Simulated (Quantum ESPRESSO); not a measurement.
Quantum ESPRESSO run on Mg₃Zr (Fm-3m, 4 atoms in the cell): zone-centre phonon calculation.

Method of the run: LDA (PZ), GBRV 1.5 ultrasoft (LDA) pseudopotentials (plane waves; Quantum ESPRESSO).

```xyz
4
Lattice="-3.5256 0.0000 3.5256 0.0000 3.5256 3.5256 -3.5256 3.5256 0.0000" Properties=species:S:1:pos:R:3 pbc="T T T"
Mg     0.0000     0.0000     0.0000
Mg    -1.7628     1.7628     1.7628
Mg    -5.2884     5.2884     5.2884
Zr    -3.5256     3.5256     3.5256
```

Reference input (self-consistent single point, DFT, PBEsol, plane waves, SSSP 1.1.2 efficiency (PBE) pseudopotentials): ecutwfc = 40 Ry; ecutrho = 320 Ry; occupations = smearing; smearing = fermi-dirac; degauss = 0.0036749 Ry; input_dft = pbesol; potentials = {Mg: Mg.pbe-n-kjpaw_psl.0.3.0.UPF, Zr: Zr_pbe_v1.uspp.F.UPF}; K_POINTS = automatic 8 8 8 0 0 0; conv_thr = 1e-10 Ry; mixing_beta = 0.3. This run's input differs from it in these lines:

```diff
@@ -18,6 +18,5 @@
  degauss = 0.0036749,
- input_dft = 'pbesol',
 /
 &electrons
- conv_thr = 1.0d-10,
+ conv_thr = 7.3e-06,
  mixing_beta = 0.3,
@@ -25,4 +24,4 @@
 ATOMIC_SPECIES
-Mg    24.3050  Mg.pbe-n-kjpaw_psl.0.3.0.UPF
-Zr    91.2240  Zr_pbe_v1.uspp.F.UPF
+Mg    24.3050  mg_lda_v1.4.uspp.F.UPF
+Zr    91.2240  zr_lda_v1.uspp.F.UPF
 ATOMIC_POSITIONS crystal
```

Step 2 (ph.x):

```fortran
phonons at the zone centre
&inputph
 prefix = 'scf',
 outdir = './tmp',
 tr2_ph = 1.0d-14,
 fildyn = 'dyn.G',
/
0.0 0.0 0.0
```

Step 3 (dynmat.x):

```fortran
&input
 fildyn = 'dyn.G',
 asr = 'simple',
/
```

Output (repeated stretches shortened):

Output of step 1:

```
     Self-consistent Calculation

     iteration #  1     ecut=    40.00 Ry     beta= 0.30

     Threshold (ethr) on eigenvalues was too large:
     Diagonalizing with lowered threshold

     negative rho (up, down):  6.161E-02 0.000E+00

     total energy              =    -474.48198417 Ry
     estimated scf accuracy    <       0.28911686 Ry

     iteration #  2     ecut=    40.00 Ry     beta= 0.30

     negative rho (up, down):  6.084E-02 0.000E+00

     total energy              =    -474.43013696 Ry
     estimated scf accuracy    <       0.08757703 Ry

     iteration #  3     ecut=    40.00 Ry     beta= 0.30

     negative rho (up, down):  6.093E-02 0.000E+00

     total energy              =    -474.44461849 Ry
     estimated scf accuracy    <       0.00381647 Ry

   [... 2 blocks of this kind left out ...]

     iteration #  6     ecut=    40.00 Ry     beta= 0.30

     negative rho (up, down):  6.078E-02 0.000E+00

     total energy              =    -474.44538957 Ry
     estimated scf accuracy    <       0.00005711 Ry

     iteration #  7     ecut=    40.00 Ry     beta= 0.30

     negative rho (up, down):  6.068E-02 0.000E+00
     End of self-consistent calculation

     the Fermi energy is     7.8113 ev

!    total energy              =    -474.44540010 Ry
     estimated scf accuracy    <       0.00000278 Ry
     smearing contrib. (-TS)   =      -0.00128571 Ry
     internal energy E=F+TS    =    -474.44411439 Ry

     convergence has been achieved in   7 iterations

     negative rho (up, down):  6.068E-02 0.000E+00

     Forces acting on atoms (cartesian axes, Ry/au):

     atom    1 type  1   force =     0.00000000    0.00000000    0.00000000
   [... zero for the other atoms too ...]

     Total force =     0.000000     Total SCF correction =     0.000000

     negative rho (up, down):  6.068E-02 0.000E+00
          total   stress  (Ry/bohr**3)                   (kbar)     P=      -28.13
  -0.00019123  -0.00000000   0.00000000          -28.13       -0.00        0.00
  -0.00000000  -0.00019123  -0.00000000           -0.00      -28.13       -0.00
   0.00000000  -0.00000000  -0.00019123            0.00       -0.00      -28.13

   JOB DONE.
```

Output of step 2:

```
     Reading xml data from directory:

     ./tmp/scf.save/

     G-vector sticks info
     --------------------
     sticks:   dense  smooth     PW     G-vecs:    dense   smooth      PW
     Sum        1945     967    295                57001    20107    3287

     negative rho (up, down):  6.068E-02 0.000E+00
     Reading collected, re-writing distributed wavefunctions in ./tmp/

     Number and degeneracy of irreps per q-point
       N         xq(1)         xq(2)         xq(3)   N irreps
       1   0.000000000   0.000000000   0.000000000       4
        3   3   3   3

     Calculation of q =    0.0000000   0.0000000   0.0000000

     phonons at the zone centre

     bravais-lattice index     =            2
     lattice parameter (alat)  =      13.3248  a.u.
   [... lines left out ...]
                                                       1.200   1.200

     Mode symmetry, O_h (m-3m)  point group:

     Atomic displacements:
     There are    4 irreducible representations

     Representation     1      3 modes -  To be done

     Representation     2      3 modes -  To be done

     Representation     3      3 modes -  To be done

     Representation     4      3 modes -  To be done

     Alpha used in Ewald sum =   2.8000

     negative rho (up, down):  6.068E-02 0.000E+00
     Representation #   1 modes #   1   2   3

     Self-consistent Calculation

      iter #   1   av.it.:   6.5
      thresh= 1.000E-02 alpha_mix =  0.700 |ddv_scf|^2 =  9.496E-07

      iter #   2   av.it.:  13.7
      thresh= 9.745E-05 alpha_mix =  0.700 |ddv_scf|^2 =  1.986E-07

   [... 3 blocks of this kind left out ...]

      iter #   6   av.it.:  14.7
      thresh= 2.978E-08 alpha_mix =  0.700 |ddv_scf|^2 =  1.450E-16
     End of self-consistent calculation

     Convergence has been achieved

     Representation #   2 modes #   4   5   6

   [... 2 blocks of this kind left out ...]

     Self-consistent Calculation

      iter #   1   av.it.:   5.8
      thresh= 1.000E-02 alpha_mix =  0.700 |ddv_scf|^2 =  7.161E-07

      iter #   2   av.it.:  13.4
      thresh= 8.462E-05 alpha_mix =  0.700 |ddv_scf|^2 =  1.276E-07

   [... 3 blocks of this kind left out ...]

      iter #   6   av.it.:  15.0
      thresh= 6.673E-08 alpha_mix =  0.700 |ddv_scf|^2 =  5.698E-15

     End of self-consistent calculation

     Convergence has been achieved

     Number of q in the star =    1
     List of q in the star:
          1   0.000000000   0.000000000   0.000000000

     Diagonalizing the dynamical matrix

     q = (    0.000000000   0.000000000   0.000000000 )

   [... lines left out ...]
     freq (   11) =       8.465392 [THz] =     282.375085 [cm-1]
     freq (   12) =       8.465392 [THz] =     282.375085 [cm-1]
 **************************************************************************

     Mode symmetry, O_h (m-3m)  point group:

     freq (   1-   3) =         75.4  [cm-1]   --> T_1u G_15  G_4- I
     freq (   4-   6) =        181.8  [cm-1]   --> T_1u G_15  G_4- I
     freq (   7-   9) =        249.5  [cm-1]   --> T_2g G_25' G_5+ R
     freq (  10-  12) =        282.4  [cm-1]   --> T_1u G_15  G_4- I
   JOB DONE.
```

Output of step 3:

```
     diagonalizing the dynamical matrix ...

 q =      0.00000000     0.00000000     0.00000000
 **************************************************************************
     freq (    1) =      -0.000000 [THz] =      -0.000004 [cm-1]
 ( -0.187548   0.000000     0.461283   0.000000     0.045207   0.000000   )
 ( -0.187548   0.000000     0.461283   0.000000     0.045207   0.000000   )
 ( -0.187548   0.000000     0.461283   0.000000     0.045207   0.000000   )
 ( -0.187548   0.000000     0.461283   0.000000     0.045207   0.000000   )
     freq (    2) =      -0.000000 [THz] =      -0.000002 [cm-1]
 (  0.408670   0.000000     0.187583   0.000000    -0.218635   0.000000   )
 (  0.408670   0.000000     0.187583   0.000000    -0.218635   0.000000   )
   [... lines left out ...]
 (  0.000000   0.000000    -0.000000   0.000000     0.153637   0.000000   )
     freq (   12) =       7.828406 [THz] =     261.127500 [cm-1]
 ( -0.391244   0.000000    -0.410959   0.000000    -0.000000   0.000000   )
 (  0.394427   0.000000     0.414302   0.000000    -0.000000   0.000000   )
 (  0.394427   0.000000     0.414302   0.000000     0.000000   0.000000   )
 ( -0.105936   0.000000    -0.111274   0.000000    -0.000000   0.000000   )
 **************************************************************************
```

The run converged in 7 iterations. 

Summary of the result:
- Free energy E − TS = -6455.1585 eV
- Fermi level (on the code's own zero) = 7.81 eV
- Zone-centre frequencies (cm⁻¹; negative means imaginary) = 0, 0, 0, 166, 166, 166, 217, 217, 217, 261, 261, 261 (after the acoustic sum rule was imposed)
- Numerical quality: before the sum rule, the acoustic modes came out at 75 cm⁻¹ instead of zero, and the optical ones at 182, 250 and 282 cm⁻¹. So large a violation is a numerical error of this run, and the corrected optical frequencies are only rough.

The starting cell comes from a database of computed structures (which also holds hypothetical and non-ambient phases and stackings), without a prior relaxation at this level.
